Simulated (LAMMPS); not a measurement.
LAMMPS 22 Jul 2025, classical MD, Vashishta (SiO.1990.vashishta): SiO2, 1536 atoms.

```
Property                                                                                                   Result
-----------------------------------------------  ----------------------------------------------------------------
task                                                                                                      MD, nve
potential                                                                           Vashishta, SiO.1990.vashishta
copies of the repeat unit                                                                                   4×4×4
shape (slab and sphere leave vacuum in the box)                                                              bulk
neighbor skin                                                                                                 2 Å
neigh_modify                                                                            every 1 delay 0 check yes
newton                                                                                               on (default)
atom_modify sort (bins of 2 Å where set)                                                           1000 (default)
comm_style                                                                                        brick (default)
box                                                                                          29.2 × 29.2 × 29.2 Å
start                                            generated ideal β-cristobalite lattice, warmed in an untimed run
```

All runs start from one configuration, warmed at this fixed volume for 1000 steps under a thermostat at 900 K. The run at the shortest step has a mean temperature of 921 K and a mean pressure of -4.7 GPa.

Each run covers about 2.0 ps at constant energy (mean temperature 921 K at the shortest step); σ is the standard deviation over the printed steps. Each setting ran once; only counts and results are compared.

Steps tried: 0.5 fs, 1 fs, 2 fs, 2.5 fs, 4 fs, 5 fs, 8 fs, 10 fs, 16 fs, 20 fs, 32 fs.

Choose the longest time step that keeps σ(total energy)/σ(kinetic energy) under 1 %.

1 fs. The run fails or blows up at 5 fs, 8 fs, 10 fs, 16 fs, 20 fs, 32 fs.

```tsv
time step	σ(E total)/σ(E kinetic)	last minus first total energy (meV/atom)	mean temperature (K)
0.5 fs	0.0017	−0.0013	921
1 fs	0.0069	−0.0019	920
2 fs	0.029	+0.024	915
2.5 fs	0.039	+0.068	910
4 fs	0.34	+3.4	896
5 fs	stops: Lost atoms	—	—
8 fs	stops: Lost atoms	—	—
10 fs	stops: Lost atoms	—	—
16 fs	stops: Lost atoms	—	—
20 fs	stops: Lost atoms	—	—
32 fs	stops: Lost atoms	—	—
```

The bar is a choice.
